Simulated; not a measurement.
For antifluorite K₂O, LDA (plane waves, PAW) gives:

```
Quantity                              Result
------------------------------  ------------
equilibrium lattice constant a       6.182 Å
bulk modulus B0                     38.0 GPa
cohesive energy                 3.24 eV/atom
band gap at the measured cell        1.61 eV
```

Task: What does r²SCAN (plane waves, PAW) give for the same quantities?

Result: 
- lattice constant a: 6.364 Å (increases by 2.9 %)
- bulk modulus: 32.4 GPa (falls by 15 %)
- cohesive energy: 2.68 eV/atom (decreases by 0.56 eV/atom)
- band gap at the measured cell: 2.13 eV (grows by 0.52 eV)

For comparison: lattice constant a 6.440 Å (measured, temperature not stated, not corrected to a static lattice; as tabulated in Syrotyuk et al. (2015), arXiv:1510.06546).

Changes are worked out from the printed values.

Unless a cell is named, each level is at its own relaxed cell (LDA 19.69, r²SCAN 21.48 Å³/atom).

Density-functional gaps are differences of (generalised) Kohn–Sham levels.

The program's density-functional and Hartree–Fock values are scalar-relativistic unless marked +SOC, with PAW data made under PBE.
